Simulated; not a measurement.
A set of cells, compared by their band gap.

Cell A: C (lonsdaleite, P6₃/mmc), 4 atoms in the cell, k-point mesh 18×18×8 on the run's own vectors.
```xyz
4
Lattice="2.5116 0.0000 0.0000 -1.2558 2.1751 0.0000 0.0000 0.0000 4.1804" Properties=species:S:1:pos:R:3 pbc="T T T"
C      0.0000     1.4500     2.3524
C      0.0000     1.4500     3.9181
C      1.2558     0.7250     0.2622
C      1.2558     0.7250     1.8279
```

Cell B: C (R-3m), 6 atoms in the cell; this is a structure built by hand that this text hasn't matched to a measured one, k-point mesh 16×16×16 on the run's own vectors.
```xyz
6
Lattice="-1.2579 2.1788 0.0000 -2.5159 0.0000 0.0000 -1.2579 0.7263 6.2426" Properties=species:S:1:pos:R:3 pbc="T T T"
C     -1.2579     0.7263     1.2922
C     -1.2579     0.7263     2.8596
C     -3.7738     2.1788     3.3830
C     -3.7738     2.1788     4.9504
C     -1.2579     0.7263     5.4706
C     -3.7738     2.1788     0.7720
```

Cell C: C (sp3 polytype, P6₃/mmc), 8 atoms in the cell; this is a structure built by hand that this text hasn't matched to a measured one, k-point mesh 18×18×4 on the run's own vectors.
```
C
1.0
    2.51802     0.00000     0.00000
   -1.25901     2.18067     0.00000
    0.00000     0.00000     8.30460
C
8
Direct
  0.66667   0.33333   0.65553
  0.66667   0.33333   0.84447
  0.00000   0.00000   0.90703
  0.00000   0.00000   0.09297
  0.33333   0.66667   0.15553
  0.33333   0.66667   0.34447
  0.00000   0.00000   0.40703
  0.00000   0.00000   0.59297
```

Cell D: C (sp3 polytype, P6₃/mmc), 12 atoms in the cell; this is a structure built by hand that this text hasn't matched to a measured one, k-point mesh 18×18×4 on the run's own vectors.
```
CELL_PARAMETERS angstrom
      2.52047     0.00000     0.00000
     -1.26024     2.18279     0.00000
      0.00000     0.00000    12.42897
ATOMIC_POSITIONS crystal
  C  0.00000 0.00000 0.68686
  C  0.00000 0.00000 0.81314
  C  0.33333 0.66667 0.85491
  C  0.33333 0.66667 0.97923
  C  0.66667 0.33333 0.02077
  C  0.66667 0.33333 0.14509
  C  0.00000 0.00000 0.18686
  C  0.00000 0.00000 0.31314
  C  0.66667 0.33333 0.35491
  C  0.66667 0.33333 0.47923
  C  0.33333 0.66667 0.52077
  C  0.33333 0.66667 0.64509
```

All numbers come from an electronic-structure code, plane waves with PAW, the program's default PAW set, cutoff 500 eV. The structures are at rest with PBE; other levels are single points on them. Neutral cells; Fermi-Dirac smearing of at most 0.05 eV in the solids, energies taken to zero width. The lattices are those relaxed with PBE, so at other levels the solids can be strained. No structure search was made; lower ones may exist. A dispersion term ran beside these levels; it doesn't touch the electrons. Gaps are highest filled to lowest empty Kohn-Sham level on the run's k-point mesh, states of defects and surfaces included; edges off the mesh make the true gap smaller, and under 0.08 eV counts as none; a gap is called direct where the least direct separation is within 0.02 eV of it.

### Question
Give the band gap (eV) at the level r2SCAN, cell by cell.

### Answer
```json
[
 {"cell": "A", "r2SCAN": "3.63 (indirect)"},
 {"cell": "B", "r2SCAN": "4.69 (indirect)"},
 {"cell": "C", "r2SCAN": "4.77 (indirect)"},
 {"cell": "D", "r2SCAN": "4.64 (indirect)"}
]
```

With r2SCAN the value is lowest for A and highest for C.
